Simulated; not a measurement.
The parent structure is MoSe$_{2}$ in the 2H-MoS2 type structure (space group P6_3/mmc, No. 194; a = 3.305 Å, c = 13.096 Å; layered, stacked along the Cartesian z axis).

The values are results of r2SCAN+rVV10 (plane waves to 500 eV, PAW, no spin-orbit coupling), not measurements.

One change was made to it. Results:

The c/a ratio shrinks by 0.048, from 3.962 to 3.914; the volume per atom falls by 0.43 Å³ (20.65 Å³ → 20.22 Å³).

**Question.** What was done to the base?
A. pressure 30 GPa
B. pressure 4.5 GPa
C. pressure 0.9 GPa
D. pressure 22.5 GPa

**Answer.** C, pressure 0.9 GPa. For comparison, the volume per atom in the other runs: pressure 22.5 GPa gives 16.52 Å³; pressure 30 GPa gives 15.87 Å³; pressure 4.5 GPa gives 19.11 Å³.

Load acts through the strain it causes; cell and atoms are relaxed under it. Stability against distortions was not tested. Competing high-pressure phases were not computed. The final runs are not spin-polarised.

The program is an electronic-structure code.
